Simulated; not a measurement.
YRu (model structure, within 0.1 Å of Pm-3m, No. 221, 2 atoms in the cell) was calculated with r²SCAN (plane waves, PAW).

Settings: plane-wave cutoff 560 eV, 16×16×12 k mesh (along the axes of the cell as run), Fermi–Dirac smearing 0.05 eV, no spin polarisation, scalar-relativistic PAW data made under PBE.

Cell (relaxed at this level):

```cif
data_RuY
_chemical_formula_sum 'Y1 Ru1'
_space_group_name_H-M_alt 'Pm-3m'
_space_group_IT_number 221
_space_group_name_Hall '-P 4 2 3'
_cell_length_a 3.39106
_cell_length_b 3.39106
_cell_length_c 3.39106
_cell_angle_alpha 90.000
_cell_angle_beta 90.000
_cell_angle_gamma 90.000
loop_
_atom_site_label
_atom_site_type_symbol
_atom_site_symmetry_multiplicity
_atom_site_Wyckoff_symbol
_atom_site_fract_x
_atom_site_fract_y
_atom_site_fract_z
_atom_site_occupancy
Y1 Y 1 b 0.50000 0.50000 0.50000 1
Ru1 Ru 1 a 0.00000 0.00000 0.00000 1
```

Problem. What does this level give for the bulk modulus?

Solution. 
- bulk modulus: 119 GPa

Note: the run has no spin polarisation, so it can have missed a magnetic state; the bulk modulus is −V dP/dV from two relaxed cells at ±2 % in volume.

Static lattice: no zero-point or thermal effects.

Computing time: around 2.6 core-minutes (rough).

A model structure was made by putting elements into a prototype or built by hand; it is no filed structure, need not be a known phase, and can be a saddle point held by its symmetry.
